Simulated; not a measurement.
CaAlSiH with two functionals, pressure 5 GPa

Start from CaAlSiH (space group P3m1, No. 156; a = 4.1429 Å, c = 4.6998 Å; a cell from a computed database, its experimental status unchecked).

(Cell as relaxed with PBE.)

Levels (PAW): PBE (420 eV, without spin-orbit coupling); r2SCAN (500 eV, without spin-orbit coupling).

Each level relaxes its own structure.

```tsv
base	PBE	r2SCAN
volume per atom	17.46 Å³	17.44 Å³
lattice parameter a	4.143 Å	4.126 Å
band gap	0.36 eV	0.64 eV
```

The change: cell and atoms relaxed at a pressure of 5 GPa.

| quantity | PBE | r2SCAN |
|---|---|---|
| shift of the gap caused by the change | -0.17 eV | -0.12 eV |
| smallest direct gap | 1.00 eV | 1.41 eV |
| lattice parameter a | 4.091 Å | 4.070 Å |
| band gap | 0.19 eV | 0.51 eV |

PBE's shift of the gap caused by the change lies 0.044 eV below r2SCAN's; PBE's smallest direct gap lies 0.41 eV below r2SCAN's; PBE's lattice parameter a lies 0.021 Å above r2SCAN's (0.5 %); PBE's band gap lies 0.32 eV below r2SCAN's. Neither level is exact; r2SCAN is the comparison here, not a measurement.

Load acts through the strain it causes; cell and atoms are relaxed under it. Whether these cells are dynamically stable was not tested. Competing high-pressure phases were not computed. The zero or small gap of CaAlSiH under pressure 5 GPa can change with the level of theory.
